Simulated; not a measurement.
Starting geometry of a relaxation of a model of amorphous C80, as a machine-learned potential (CHGNet) left it. It is a model cell: composition and starting density were chosen by hand, and all elements were melted together.

```yaml
crystal:
  lattice:
    - [8.70543, 0.00000, 0.00000]
    - [0.00000, 8.70543, 0.00000]
    - [0.00000, 0.00000, 8.70543]
  atoms:
    - { symbol: C, position: [0.50459, 0.08806, 0.40191] }
    - { symbol: C, position: [0.99200, 0.15845, 0.24073] }
    - { symbol: C, position: [0.54727, 0.55409, 0.61582] }
    - { symbol: C, position: [0.19181, 0.40296, 0.43740] }
    - { symbol: C, position: [0.96215, 0.63028, 0.97919] }
    - { symbol: C, position: [0.54023, 0.94207, 0.34697] }
    - { symbol: C, position: [0.94449, 0.91772, 0.10343] }
    - { symbol: C, position: [0.54159, 0.39207, 0.68985] }
    - { symbol: C, position: [0.61995, 0.67464, 0.19196] }
    - { symbol: C, position: [0.20253, 0.84818, 0.36330] }
    - { symbol: C, position: [0.02831, 0.14456, 0.63280] }
    - { symbol: C, position: [0.31823, 0.71360, 0.71435] }
    - { symbol: C, position: [0.93064, 0.48472, 0.03705] }
    - { symbol: C, position: [0.21256, 0.32063, 0.30451] }
    - { symbol: C, position: [0.61795, 0.21497, 0.17142] }
    - { symbol: C, position: [0.85438, 0.78402, 0.52068] }
    - { symbol: C, position: [0.73279, 0.33828, 0.16336] }
    - { symbol: C, position: [0.19631, 0.44836, 0.02486] }
    - { symbol: C, position: [0.10285, 0.70509, 0.01983] }
    - { symbol: C, position: [0.98092, 0.55063, 0.57373] }
    - { symbol: C, position: [0.99259, 0.04181, 0.51310] }
    - { symbol: C, position: [0.95104, 0.89437, 0.56608] }
    - { symbol: C, position: [0.23416, 0.60598, 0.03662] }
    - { symbol: C, position: [0.25878, 0.30987, 0.95733] }
    - { symbol: C, position: [0.43562, 0.66669, 0.38011] }
    - { symbol: C, position: [0.49102, 0.70271, 0.70091] }
    - { symbol: C, position: [0.73503, 0.95049, 0.81480] }
    - { symbol: C, position: [0.72441, 0.07477, 0.18716] }
    - { symbol: C, position: [0.94332, 0.37791, 0.33977] }
    - { symbol: C, position: [0.17431, 0.99415, 0.31558] }
    - { symbol: C, position: [0.16684, 0.25520, 0.83505] }
    - { symbol: C, position: [0.51132, 0.12067, 0.55837] }
    - { symbol: C, position: [0.47844, 0.63531, 0.21245] }
    - { symbol: C, position: [0.02012, 0.41026, 0.48351] }
    - { symbol: C, position: [0.71130, 0.79600, 0.17819] }
    - { symbol: C, position: [0.69972, 0.54427, 0.53032] }
    - { symbol: C, position: [0.58653, 0.19351, 0.88226] }
    - { symbol: C, position: [0.08270, 0.53967, 0.69642] }
    - { symbol: C, position: [0.78109, 0.41432, 0.03677] }
    - { symbol: C, position: [0.84045, 0.63333, 0.54776] }
    - { symbol: C, position: [0.38701, 0.66174, 0.07217] }
    - { symbol: C, position: [0.98963, 0.87480, 0.72480] }
    - { symbol: C, position: [0.65341, 0.93988, 0.23197] }
    - { symbol: C, position: [0.88869, 0.06444, 0.16247] }
    - { symbol: C, position: [0.51032, 0.81247, 0.44505] }
    - { symbol: C, position: [0.05654, 0.40671, 0.08873] }
    - { symbol: C, position: [0.79331, 0.38530, 0.31002] }
    - { symbol: C, position: [0.68683, 0.62766, 0.89519] }
    - { symbol: C, position: [0.68118, 0.46663, 0.91767] }
    - { symbol: C, position: [0.59995, 0.35235, 0.83145] }
    - { symbol: C, position: [0.44988, 0.76762, 0.96748] }
    - { symbol: C, position: [0.37424, 0.25206, 0.05442] }
    - { symbol: C, position: [0.09782, 0.86620, 0.05889] }
    - { symbol: C, position: [0.49465, 0.22893, 0.30328] }
    - { symbol: C, position: [0.32960, 0.22400, 0.22041] }
    - { symbol: C, position: [0.52466, 0.36433, 0.42392] }
    - { symbol: C, position: [0.51475, 0.28399, 0.57710] }
    - { symbol: C, position: [0.24307, 0.95600, 0.06116] }
    - { symbol: C, position: [0.12821, 0.94356, 0.77189] }
    - { symbol: C, position: [0.84788, 0.85119, 0.81260] }
    - { symbol: C, position: [0.83020, 0.81049, 0.07401] }
    - { symbol: C, position: [0.08309, 0.37318, 0.74399] }
    - { symbol: C, position: [0.68296, 0.43203, 0.42137] }
    - { symbol: C, position: [0.44123, 0.51991, 0.47822] }
    - { symbol: C, position: [0.28601, 0.49543, 0.52933] }
    - { symbol: C, position: [0.26004, 0.05404, 0.18556] }
    - { symbol: C, position: [0.23051, 0.59543, 0.65039] }
    - { symbol: C, position: [0.51976, 0.84224, 0.60088] }
    - { symbol: C, position: [0.04811, 0.07426, 0.36817] }
    - { symbol: C, position: [0.28166, 0.73290, 0.37827] }
    - { symbol: C, position: [0.05530, 0.31134, 0.22918] }
    - { symbol: C, position: [0.02116, 0.30215, 0.61937] }
    - { symbol: C, position: [0.55428, 0.71634, 0.85963] }
    - { symbol: C, position: [0.54032, 0.99825, 0.65852] }
    - { symbol: C, position: [0.26304, 0.85280, 0.80250] }
    - { symbol: C, position: [0.61567, 0.04591, 0.80217] }
    - { symbol: C, position: [0.11865, 0.10759, 0.76508] }
    - { symbol: C, position: [0.33816, 0.88526, 0.93790] }
    - { symbol: C, position: [0.52013, 0.19980, 0.02961] }
    - { symbol: C, position: [0.82999, 0.71834, 0.92936] }
```

Level of theory: PBE-D3(BJ), scalar-relativistic without spin-orbit coupling (plane waves to 420 eV, PAW). Sampling: one k-point at (1/4, 1/4, 1/4); Fermi-Dirac width 0.05 eV; no spin polarisation. The cell may change its volume, not its shape.

Neighbours within C-C 1.78 Å count as bonded.

What does the relaxation do?

The energy falls by 50 meV/atom in 25 steps, and the largest force component goes from 3.18 to 0.009 eV/Å. Self-consistency was reached. The volume changes by +4.3 %, to 687.8 Å³ (the energy change holds a step of up to some meV/atom where a fresh plane-wave basis is taken at the new cell). Stress components of up to 9.7 GPa stay. Mean coordination at one set of cut-offs (metal atoms count anions alone where O, N, F or Cl are present): C 3.08 to 3.12. A later run seeded with moments kept them and lay lower, so this end isn't the lowest state found.

Which 12 atoms move most, and how (Å, apart from the cell's own change and a common shift)?


| atom | dx | dy | dz |
|---|---|---|---|
| C48 | -0.17 | 0.07 | 0.52 |
| C9 | 0.07 | -0.03 | -0.53 |
| C29 | -0.01 | -0.38 | 0.01 |
| C2 | -0.12 | 0.13 | 0.23 |
| C16 | 0.18 | -0.12 | -0.08 |
| C70 | 0.06 | -0.03 | -0.20 |
| C20 | -0.03 | -0.18 | -0.06 |
| C34 | 0.03 | -0.18 | -0.03 |
| C33 | 0.09 | 0.03 | -0.15 |
| C25 | 0.08 | 0.02 | -0.15 |
| C80 | -0.02 | 0.06 | 0.16 |
| C60 | -0.08 | -0.04 | 0.14 |
